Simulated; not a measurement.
Input and output of a self-consistent single point for CrCuO2 (R-3m, 4 atoms in the cell) (unnamed code).

Level of theory: PBE+U, PAW files (plane waves; the unnamed code).

```xyz
4
Lattice="1.5135 0.8738 5.7068 -1.5135 0.8738 5.7068 0.0000 -1.7476 5.7068" Properties=species:S:1:pos:R:3 pbc="T T T"
Cu     0.0000     0.0000     0.0000
Cr     0.0000     0.0000     8.5602
O      0.0000     0.0000     1.8250
O      0.0000     0.0000    15.2953
```
Moments meant for the start (each program seeds them in its own way; μB, in the order of the atoms Cu Cr O O): 0.0 3.0 0.0 0.0.

Reference input (self-consistent single point, DFT, PBE+U, plane waves, PAW files): basis.ecutwfc = 420 eV; kpoints.mp_grid.grid = 9 9 9; hamiltonian.xc = pbe; hamiltonian.pseudopotentials = {kind: paw} (the program's default PAW files); hamiltonian.hubbard.sites = [{species: Cr, l: d, u_eff: 3.7}] eV; hamiltonian.hubbard.projectors = ortho-atomic; magnetization.spin_polarized = true; scf.occupations.method = cold; scf.occupations.width = 0.2 eV. This run's input differs from it in these lines:

```diff
@@ -19,3 +19,3 @@
     sites:
-      - { species: Cr, l: d, u_eff: 3.7 }
+      - { species: Cr, l: d, u_eff: 1.0 }
     projectors: ortho-atomic
```

Output, abridged:

```
SCF iter   1: F=—  HF=-11137.158826 eV  |F-HF|=—  |Δ(HF+E_count)|=         —  Δρ=4.54e-2 (↑4.49e-2 ↓4.54e-2)  dr2=1.40e0  dr2_m=4.26e-1  M=3.000 μB ∫|m|=3.199 μB  β_m=1.00  ethr=3.10e-3  ⟨swp⟩=3.9  Hψ=15986  notcnv=0
all-band conjugate gradients solve this SCF's bands
preconditioner: auto → none
   [... lines left out ...]
Mixer restart at iter 20: flushing history
SCF iter  21: F=-11137.935307 eV  HF=-11137.935307 eV  |F-HF|=5.21e-7  |Δ(HF+E_count)|=   9.97e-8  S|Δr|=   4.01e-8  Δρ=2.00e-5 (↑2.00e-5 ↓1.64e-5)  dr2=5.01e-7  dr2_m=4.10e-9  M=3.000 μB ∫|m|=3.128 μB  β_m=1.00  ethr=8.12e-12  ⟨swp⟩=3.0  Hψ=10507  [...]
SCF iter  22: F=-11137.935307 eV  HF=-11137.935307 eV  |F-HF|=4.04e-9  |Δ(HF+E_count)|=   1.06e-7  S|Δr|=   2.97e-8  Δρ=1.90e-6 (↑1.90e-6 ↓1.21e-6)  dr2=4.47e-9  dr2_m=5.91e-11  M=3.000 μB ∫|m|=3.128 μB  ethr=8.12e-12  ⟨swp⟩=1.0  Hψ=15941  notcnv=0
SCF 1 converged in 22 iterations: F = -11137.935307 eV  dr2 = 4.47e-9
Stability not checked (fill_not_monotonic)
an eigenvalue changed by more than its tolerance at an iteration that met the thresholds in force, so the SCF went on 2 times, its first undamped step at …
Magnetization: 3.0000 μB (24.0000 up, 21.0000 down)
Absolute magnetization: 3.1334 μB (∫|ρ↑−ρ↓|, with the PAW one-centre terms)
Spin contamination: 0.0297 ħ² per cell (⟨S²⟩ above its minimum at these occupations)
   [... lines left out ...]
Free energy (F): -11137.935307 eV
Fermi energy:    11.669917 eV
   [... lines left out ...]
--- Stress (GPa, compression-positive) ---
       -2.168413       0.000000       0.000000
        0.000000      -2.168413       0.000000
        0.000000       0.000000       1.402276
  P = ⅓ Tr σ = -0.9782 GPa (-9.782 kbar)
  The stress holds the Pulay correction. Without it, at fixed plane waves, as pw.x and ABINIT print it: P = -1.3770 GPa
Occupation matrices written to occupation_matrices
```

The run converged in 22 iterations. 

The starting cell was generated: these elements placed on a structure prototype, without a prior relaxation; it need not be a known phase or ordering of this composition. Its lattice was rescaled by a random factor within 2.5 % of one. With one magnetic atom in the cell only a parallel order is possible. With U or open f shells several self-consistent states can exist. The unnamed code's pressure includes its estimate of the finite-basis (Pulay) stress.

These are the values that this program gave, and no reference: magnets with a U can end in a higher state.

Keys are those of the unnamed code.
